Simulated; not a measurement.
Start from SnS in the rock salt structure (space group Fm-3m, No. 225; a = 5.849 Å; a model cell).

(Cell as relaxed with PBE.)

Levels (PAW): PBE (420 eV, no spin-orbit coupling); PBEsol (420 eV, spin-orbit coupling left out).

Each level relaxes its own structure.

| quantity | PBE | PBEsol |
|---|---|---|
| volume per atom | 25.01 Å³ | ___ |
| lattice parameter a | 5.849 Å | ___ |

Q: What does PBEsol give?

A: 
- volume per atom, PBEsol: 23.69 Å³
- lattice parameter a, PBEsol: 5.744 Å

PBE's volume per atom lies 1.32 Å³ above PBEsol's (5.6 %); PBE's lattice parameter a lies 0.105 Å above PBEsol's (1.8 %). Neither level is exact; PBEsol is the comparison here, not a measurement.

Whether these cells are dynamically stable was not tested. The base started in P3_121 and relaxed to Fm-3m at this level. The final runs are not spin-polarised.
